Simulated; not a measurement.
Consider the energy change on adding H to slab B from H2 (gas). Reaction: cell B + 1/2 H2 (gas) → cell A. The sign is products less reactants.

Cell A: a slab of SiC (4H, P6₃mc) cut along (0001), 98 atoms, hexagonal cell of 9.28 Å (74.6 Å²), symmetry P1 within 0.02 Å, 11.4 Å thick under 16 Å of vacuum, in-plane vectors held at the crystal's; planes from bottom to top: H9 | C9 | Si9 | C9 | Si9 | C9 | Si9 | C9 | Si9 | H9O8, its two faces unlike (dipole correction applied); added, foreign or displaced atoms, above the top plane and below the bottom plane: nine times H bound to 1 C at 1.11 Å; two times OH bound through O to 1 Si at 1.66 Å; four times OH bound through O to 1 Si at 1.67 Å; two times OH bound through O to 1 Si at 1.68 Å; H bound to 1 Si at 1.49 Å; against B it holds H more, on a cell with nine atoms a plane; spin state with PBE: run without spin, k-point mesh 3×3×1.
```yaml
crystal:
  lattice:
    - [9.28236, 0.00000, 0.00000]
    - [-4.64118, 8.03876, 0.00000]
    - [0.00000, 0.00000, 27.36280]
  atoms:
    - { symbol: Si, position: [0.11120, 0.22201, 0.63310] }
    - { symbol: C, position: [0.00086, 0.99977, 0.61019] }
    - { symbol: Si, position: [0.00228, 0.00047, 0.54076] }
    - { symbol: C, position: [0.22490, 0.11167, 0.51781] }
    - { symbol: Si, position: [0.22531, 0.11218, 0.44827] }
    - { symbol: C, position: [0.00317, 0.00134, 0.42488] }
    - { symbol: Si, position: [0.00323, 0.00133, 0.35564] }
    - { symbol: C, position: [0.11431, 0.22351, 0.33384] }
    - { symbol: Si, position: [0.11613, 0.55937, 0.63250] }
    - { symbol: C, position: [0.00423, 0.33662, 0.61050] }
    - { symbol: Si, position: [0.00375, 0.33540, 0.54091] }
    - { symbol: C, position: [0.22561, 0.44537, 0.51769] }
    - { symbol: Si, position: [0.22553, 0.44552, 0.44821] }
    - { symbol: C, position: [0.00329, 0.33473, 0.42491] }
    - { symbol: Si, position: [0.00327, 0.33466, 0.35566] }
    - { symbol: C, position: [0.11438, 0.55682, 0.33381] }
    - { symbol: Si, position: [0.11620, 0.89340, 0.63246] }
    - { symbol: C, position: [0.00490, 0.67046, 0.61001] }
    - { symbol: Si, position: [0.00387, 0.66903, 0.54061] }
    - { symbol: C, position: [0.22580, 0.77932, 0.51742] }
    - { symbol: Si, position: [0.22558, 0.77919, 0.44806] }
    - { symbol: C, position: [0.00330, 0.66801, 0.42478] }
    - { symbol: Si, position: [0.00327, 0.66795, 0.35556] }
    - { symbol: C, position: [0.11442, 0.89027, 0.33386] }
    - { symbol: Si, position: [0.44924, 0.22472, 0.63309] }
    - { symbol: C, position: [0.33803, 0.00202, 0.61012] }
    - { symbol: Si, position: [0.33692, 0.00123, 0.54067] }
    - { symbol: C, position: [0.55927, 0.11285, 0.51777] }
    - { symbol: Si, position: [0.55901, 0.11259, 0.44824] }
    - { symbol: C, position: [0.33676, 0.00147, 0.42487] }
    - { symbol: Si, position: [0.33668, 0.00139, 0.35564] }
    - { symbol: C, position: [0.44778, 0.22356, 0.33384] }
    - { symbol: Si, position: [0.44647, 0.55560, 0.63279] }
    - { symbol: C, position: [0.33426, 0.33184, 0.61081] }
    - { symbol: Si, position: [0.33570, 0.33346, 0.54116] }
    - { symbol: C, position: [0.55795, 0.44487, 0.51773] }
    - { symbol: Si, position: [0.55843, 0.44534, 0.44823] }
    - { symbol: C, position: [0.33641, 0.33434, 0.42486] }
    - { symbol: Si, position: [0.33652, 0.33451, 0.35563] }
    - { symbol: C, position: [0.44763, 0.55672, 0.33382] }
    - { symbol: Si, position: [0.44808, 0.88978, 0.63210] }
    - { symbol: C, position: [0.33696, 0.66851, 0.60940] }
    - { symbol: Si, position: [0.33668, 0.66789, 0.54040] }
    - { symbol: C, position: [0.55912, 0.77940, 0.51757] }
    - { symbol: Si, position: [0.55893, 0.77919, 0.44813] }
    - { symbol: C, position: [0.33662, 0.66784, 0.42485] }
    - { symbol: Si, position: [0.33659, 0.66787, 0.35561] }
    - { symbol: C, position: [0.44773, 0.89018, 0.33388] }
    - { symbol: Si, position: [0.78231, 0.22606, 0.63277] }
    - { symbol: C, position: [0.67078, 0.00276, 0.61047] }
    - { symbol: Si, position: [0.67025, 0.00165, 0.54080] }
    - { symbol: C, position: [0.89238, 0.11294, 0.51781] }
    - { symbol: Si, position: [0.89222, 0.11260, 0.44826] }
    - { symbol: C, position: [0.67004, 0.00144, 0.42489] }
    - { symbol: Si, position: [0.66997, 0.00135, 0.35565] }
    - { symbol: C, position: [0.78106, 0.22355, 0.33387] }
    - { symbol: Si, position: [0.78288, 0.56027, 0.63232] }
    - { symbol: C, position: [0.67116, 0.33650, 0.61049] }
    - { symbol: Si, position: [0.67026, 0.33518, 0.54090] }
    - { symbol: C, position: [0.89250, 0.44633, 0.51779] }
    - { symbol: Si, position: [0.89230, 0.44597, 0.44824] }
    - { symbol: C, position: [0.67004, 0.33473, 0.42492] }
    - { symbol: Si, position: [0.66997, 0.33467, 0.35566] }
    - { symbol: C, position: [0.78101, 0.55682, 0.33381] }
    - { symbol: Si, position: [0.77785, 0.88786, 0.63245] }
    - { symbol: C, position: [0.66899, 0.66676, 0.60950] }
    - { symbol: Si, position: [0.66941, 0.66725, 0.54046] }
    - { symbol: C, position: [0.89170, 0.77879, 0.51741] }
    - { symbol: Si, position: [0.89203, 0.77898, 0.44807] }
    - { symbol: C, position: [0.66970, 0.66768, 0.42485] }
    - { symbol: Si, position: [0.66980, 0.66780, 0.35561] }
    - { symbol: C, position: [0.78098, 0.89012, 0.33388] }
    - { symbol: H, position: [0.11423, 0.22355, 0.29343] }
    - { symbol: H, position: [0.11441, 0.55664, 0.29339] }
    - { symbol: H, position: [0.11451, 0.89043, 0.29344] }
    - { symbol: H, position: [0.44789, 0.22360, 0.29342] }
    - { symbol: H, position: [0.44751, 0.55656, 0.29340] }
    - { symbol: H, position: [0.44772, 0.89016, 0.29345] }
    - { symbol: H, position: [0.78111, 0.22363, 0.29345] }
    - { symbol: H, position: [0.78084, 0.55662, 0.29339] }
    - { symbol: H, position: [0.78096, 0.89010, 0.29346] }
    - { symbol: O, position: [0.09334, 0.21887, 0.69368] }
    - { symbol: H, position: [0.10235, 0.12779, 0.70843] }
    - { symbol: O, position: [0.11430, 0.56130, 0.69343] }
    - { symbol: H, position: [0.21429, 0.65523, 0.70726] }
    - { symbol: O, position: [0.12223, 0.91029, 0.69355] }
    - { symbol: H, position: [0.23458, 0.95679, 0.70674] }
    - { symbol: O, position: [0.44799, 0.22506, 0.69388] }
    - { symbol: H, position: [0.55062, 0.24094, 0.70864] }
    - { symbol: O, position: [0.43881, 0.88204, 0.69344] }
    - { symbol: H, position: [0.53928, 0.89006, 0.70779] }
    - { symbol: O, position: [0.77863, 0.23473, 0.69359] }
    - { symbol: H, position: [0.87066, 0.22870, 0.70903] }
    - { symbol: O, position: [0.78544, 0.57905, 0.69318] }
    - { symbol: H, position: [0.87495, 0.56903, 0.70862] }
    - { symbol: O, position: [0.75769, 0.88007, 0.69336] }
    - { symbol: H, position: [0.77284, 0.79113, 0.70732] }
    - { symbol: H, position: [0.44648, 0.55748, 0.68721] }
```

Cell B: a slab of SiC (4H, P6₃mc) cut along (0001), 97 atoms, hexagonal cell of 9.28 Å (74.6 Å²), symmetry P1 within 0.02 Å, 11.4 Å thick under 16 Å of vacuum, in-plane vectors held at the crystal's; planes from bottom to top: H9 | C9 | Si9 | C9 | Si9 | C9 | Si9 | C9 | Si9 | H8O8, its two faces unlike (dipole correction applied); added, foreign or displaced atoms, above the top plane and below the bottom plane: nine times H bound to 1 C at 1.11 Å; two times OH bound through O to 1 Si at 1.66 Å; four times OH bound through O to 1 Si at 1.67 Å; two times OH bound through O to 1 Si at 1.68 Å; spin state with PBE: net moment 1.0 μB a cell, k-point mesh 3×3×1.
```xyz
97
Lattice="9.2824 0.0000 0.0000 -4.6412 8.0388 0.0000 0.0000 0.0000 27.3628" Properties=species:S:1:pos:R:3 pbc="T T T"
Si     0.0009     1.7847    17.3266
C      0.0092    -0.0013    16.6979
Si     0.0193     0.0041    14.7967
C      1.5690     0.8972    14.1665
Si     1.5703     0.9018    12.2646
C      0.0227     0.0117    11.6236
Si     0.0232     0.0113     9.7292
C      0.0234     1.7973     9.1338
Si    -1.5178     4.4967    17.3090
C     -1.5220     2.7069    16.7061
Si    -1.5213     2.6962    14.8012
C      0.0268     3.5806    14.1659
Si     0.0257     3.5816    12.2636
C     -1.5230     2.6912    11.6265
Si    -1.5231     2.6904     9.7313
C     -1.5226     4.4763     9.1332
Si    -3.0680     7.1821    17.3068
C     -3.0654     5.3898    16.6931
Si    -3.0693     5.3786    14.7918
C     -1.5229     6.2665    14.1552
Si    -1.5237     6.2651    12.2585
C     -3.0697     5.3698    11.6209
Si    -3.0701     5.3694     9.7275
C     -3.0701     7.1569     9.1339
Si     3.1279     1.8068    17.3276
C      3.1279     0.0174    16.6964
Si     3.1207     0.0109    14.7949
C      4.6674     0.9076    14.1685
Si     4.6664     0.9056    12.2654
C      3.1193     0.0128    11.6241
Si     3.1184     0.0118     9.7301
C      3.1186     1.7977     9.1340
Si     1.5668     4.4693    17.2817
C      1.5629     2.6601    16.7139
Si     1.5687     2.6826    14.8057
C      3.1149     3.5764    14.1668
Si     3.1166     3.5802    12.2644
C      1.5709     2.6882    11.6249
Si     1.5707     2.6893     9.7300
C      1.5707     4.4757     9.1337
Si     0.0282     7.1552    17.2981
C      0.0170     5.3806    16.6703
Si     0.0259     5.3694    14.7823
C      1.5728     6.2666    14.1620
Si     1.5719     6.2648    12.2613
C      0.0247     5.3693    11.6252
Si     0.0244     5.3690     9.7306
C      0.0243     7.1561     9.1352
Si     6.2130     1.8189    17.3159
C      6.2138     0.0223    16.7072
Si     6.2138     0.0140    14.7989
C      7.7591     0.9080    14.1693
Si     7.7595     0.9057    12.2656
C      6.2127     0.0122    11.6259
Si     6.2123     0.0112     9.7312
C      6.2122     1.7974     9.1355
Si     4.6685     4.5037    17.3043
C      4.6678     2.7060    16.7063
Si     4.6662     2.6951    14.8020
C      6.2132     3.5883    14.1685
Si     6.2132     3.5854    12.2650
C      4.6660     2.6913    11.6269
Si     4.6652     2.6905     9.7314
C      4.6648     4.4762     9.1331
Si     3.1006     7.1383    17.3083
C      3.1250     5.3659    16.6724
Si     3.1172     5.3641    14.7835
C      4.6647     6.2620    14.1541
Si     4.6660     6.2636    12.2580
C      3.1177     5.3679    11.6247
Si     3.1174     5.3686     9.7299
C      3.1175     7.1557     9.1349
H      0.0227     1.7992     8.0278
H     -1.5201     4.4743     8.0273
H     -3.0700     7.1591     8.0279
H      3.1199     1.8000     8.0281
H      1.5709     4.4747     8.0277
H      0.0259     7.1565     8.0293
H      6.2125     1.7984     8.0296
H      4.6632     4.4743     8.0272
H      3.1165     7.1557     8.0289
O     -0.1503     1.7577    18.9838
H      0.3663     1.0331    19.3886
O     -1.5359     4.5149    18.9759
H     -1.0327     5.2667    19.3476
O     -3.0936     7.3133    18.9787
H     -2.2602     7.6667    19.3454
O      3.1126     1.8133    18.9902
H      3.9883     1.9530    19.3966
O     -0.0228     7.0838    18.9769
H      0.8728     7.1410    19.3707
O      6.1388     1.8914    18.9799
H      7.0202     1.8422    19.4036
O      4.6001     4.6549    18.9693
H      5.4762     4.5781    19.3952
O      2.9451     7.0633    18.9741
H      3.4974     6.3452    19.3523
```

Reference: an isolated H2 molecule (singlet) in a box of 11 × 11 × 13 Å.

All numbers come from an electronic-structure code, plane waves with PAW, the program's default PAW set, cutoff 420 eV, 500 eV for r2SCAN. The structures are at rest with PBE, within the held lattices; other levels are single points on them. HSE06 runs on coarser k-point meshes, mended by the PBE difference between the two meshes. Neutral cells; Fermi-Dirac smearing of at most 0.05 eV in the solids, energies taken to zero width. The lattices are those relaxed with PBE, so at other levels the solids can be strained, which adds to the spread. Larger cells are relaxed from a start prepared with the learned potential CHGNet, on a coarser mesh till forces fall under 0.03 eV/Å, which some starts already meet. A dispersion term (D3(BJ), or D4 for r2SCAN) was computed beside these levels and is taken off wherever the name lacks it. Static lattices, no vibrational contributions. No structure search was made; lower ones may exist. Spin states are those reached from the starting moments, not proven ground states. No correction for cell size.

What value does PBE give?

-1.51 eV, for cell B + 1/2 H2 (gas) → cell A.

What do the other levels give, and how wide is the spread?


```json
[
 {"Method": "r2SCAN", "value (eV)": "-1.57", "less PBE": "-0.06"},
 {"Method": "HSE06", "value (eV)": "-1.61", "less PBE": "-0.10"}
]
```

The levels shown span 0.10 eV, from HSE06 (-1.61) to PBE (-1.51).
